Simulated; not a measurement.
Start from Cs2AgBiBr6 (space group Fm-3m, No. 225; a = 11.477 Å). Axes: x, y, z lie along the cube axes.

Calculations: PBE (PAW, no SOC).

Base values:

| Property | Value |
|---|---|
| Hole mass | 0.21 mₑ along k, 0.81 mₑ across (at X) |
| Band gap | 1.32 eV |

It is then changed as follows: strain tensor (xx, yy, zz, yz, xz, xy) = (+1.71, +0.72, −1.30, −0.90, −0.90, +0.93) %, atoms relaxed at fixed cell.

**Question.** What does the calculation give for the hole mass after the change?

**Answer.** The hole mass becomes 0.83 mₑ along x, 0.58 mₑ along y, 0.21 mₑ along z (at X) (base: 0.21 mₑ along k, 0.81 mₑ across (at X)).

**Question.** Predict the new band gap.

**Answer.** The band gap falls by 0.09 eV (1.32 eV → 1.23 eV).

Spin-orbit coupling, missing from the scalar runs, can matter with Bi. Masses are band curvatures over ±0.01 Å⁻¹ around the edge. Along k means along the line from Γ to the band edge. No phonon test of stability was made.
